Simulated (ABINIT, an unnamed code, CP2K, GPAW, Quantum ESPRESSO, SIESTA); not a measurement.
## One structure in several programs: PbS2 (I4/mcm, 6 atoms in the cell)

Self-consistent single point.

```
CELL_PARAMETERS angstrom
     -3.06881     3.06881     3.76905
      3.06881    -3.06881     3.76905
      3.06881     3.06881    -3.76905
ATOMIC_POSITIONS crystal
  Pb 0.75000 0.75000 0.00000
  Pb 0.25000 0.25000 0.00000
  S  0.11903 0.61903 0.73806
  S  0.88097 0.38097 0.26194
  S  0.61903 0.88097 0.50000
  S  0.38097 0.11903 0.50000
```

Shared settings, as the unnamed code writes them: kpoints.mp_grid.grid = 6 6 6; scf.occupations.method = fermi_dirac; scf.occupations.width = 0.05 eV. Potentials and cutoffs stand in the table.

```tsv
code	model	pressure (GPa)	largest force (eV/Å)	cutoff
unnamed code	PBEsol, PAW files made with PBE	-1.49	0.281	default
Quantum ESPRESSO	PBEsol, PseudoDojo standard norm-conserving (PBESOL) pseudopotentials	-1.56	0.261	65 Ry
ABINIT	PBEsol, PAW (JTH v2.0 PBE PAW, files made for PBE)	-1.53	0.236	42 Ry
GPAW	PBEsol, GPAW PAW datasets PBEsol (made by gpaw-setup)	-1.62	0.313	550 eV
SIESTA	GGA PBEsol, numerical atomic orbitals DZP, PseudoDojo PBEsol standard norm-conserving potentials (rewritten from UPF to PSML)	-1.69	0.638	grid 400 Ry
CP2K	PBEsol, GPW, DZVP-MOLOPT-SR-GTH basis, GTH-PBE potentials (GTH_POTENTIALS)	0.08	0.277	grid 400 Ry
```

On the unnamed code's run: spin-orbit coupling is off.

The spread over the programs that give each value: pressure within 1.77 GPa; largest force within 0.402 eV/Å.

SIESTA and CP2K use small atom-centred bases, whose incompleteness enters pressures, forces and empty levels differently from a plane-wave cutoff. CP2K's Pb potential also has only 4 valence electrons, with the 5d shell frozen in the core, so its pressure differs by more than the basis. The unnamed code's pressure is given at a fixed set of plane waves, as the other plane-wave codes print theirs. In the pressure, CP2K (by 1.63) lies more than 1 GPa from the median of the plane-wave programs. In the largest force, SIESTA (0.638 eV/Å) lies far above the plane-wave programs (0.236 to 0.313 eV/Å).

The starting cell comes from a database of computed structures (which also holds hypothetical and non-ambient phases and stackings), without a prior relaxation at this level. Its lattice was rescaled by a random factor within 2.5 % of one.

Keys are those of the unnamed code.
